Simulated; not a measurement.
Consider a 32-atom cell of Ga(N,As) started in the wurtzite structure, site fractions N 0.875, As 0.125, short-range order -0.05 among the nearest mixed sites of the first mixed sublattice (0 is random, a negative value favours unlike neighbours), space group Cm at the end. Its start:

```
CELL_PARAMETERS angstrom
      6.65112     0.00209    -0.00410
     -3.32375     5.76109     0.00410
     -0.00669     0.00386    10.83967
ATOMIC_POSITIONS crystal
  Ga 0.20609 0.35893 0.01823
  Ga 0.17023 0.33356 0.48804
  Ga 0.16866 0.83134 0.00965
  Ga 0.16614 0.83386 0.49782
  Ga 0.64512 0.35488 0.01672
  Ga 0.66897 0.33103 0.46555
  Ga 0.64107 0.79391 0.01823
  Ga 0.66644 0.82977 0.48804
  Ga 0.32801 0.16119 0.25032
  Ga 0.28534 0.14540 0.76529
  Ga 0.33052 0.66948 0.25689
  Ga 0.33511 0.66489 0.74403
  Ga 0.83469 0.16531 0.24420
  Ga 0.86229 0.13771 0.72196
  Ga 0.83881 0.67199 0.25032
  Ga 0.85460 0.71466 0.76529
  N  0.17459 0.34043 0.19929
  N  0.18306 0.34344 0.67074
  N  0.16769 0.83231 0.19229
  N  0.16833 0.83167 0.68676
  N  0.66220 0.33780 0.19905
  As 0.66227 0.33773 0.68435
  N  0.65957 0.82541 0.19929
  N  0.65656 0.81694 0.67074
  N  0.32695 0.15935 0.42848
  N  0.32393 0.16218 0.95540
  N  0.33161 0.66839 0.43630
  N  0.33223 0.66777 0.93888
  N  0.83810 0.16190 0.42449
  As 0.83238 0.16762 0.93750
  N  0.84065 0.67305 0.42848
  N  0.83782 0.67607 0.95540
```

The mixing enthalpy is taken against the end members in the wurtzite type (which need not be the stable form of GaAs), relaxed in the same cell and mesh.

These are PBE (plane waves to 420 eV, PAW) values and carry that method's errors. Scalar-relativistic, without spin–orbit coupling; PBE gaps are too small against experiment. Its k-point mesh 4×4×2, Fermi–Dirac width 0.01 eV.

```json
[
 {"end member": "GaN", "weight": "0.875", "volume per atom (Å³)": "11.76"},
 {"end member": "GaAs", "weight": "0.125", "volume per atom (Å³)": "23.69"}
]
```

Question: Predict the alloy's volume, bond lengths, mixing enthalpy and gap.

Answer: 
| Quantity | Value |
|---|---|
| volume per atom | 12.97 Å³ |
| Ga–N bonds (within 1.22 times the sum of covalent radii) | 2.006 Å on average, from 1.937 to 2.071 (56) |
| As–Ga bonds (within 1.22 times the sum of covalent radii) | 2.284 Å on average, from 2.263 to 2.323 (8) |
| mixing enthalpy per site of the mixed sublattice | 332 meV |
| departure of the mean lattice parameter from Vegard's line | under 0.15 %, inside the noise of the relaxations |
| PBE gap over the mesh and listed points off it | 0.06 eV |
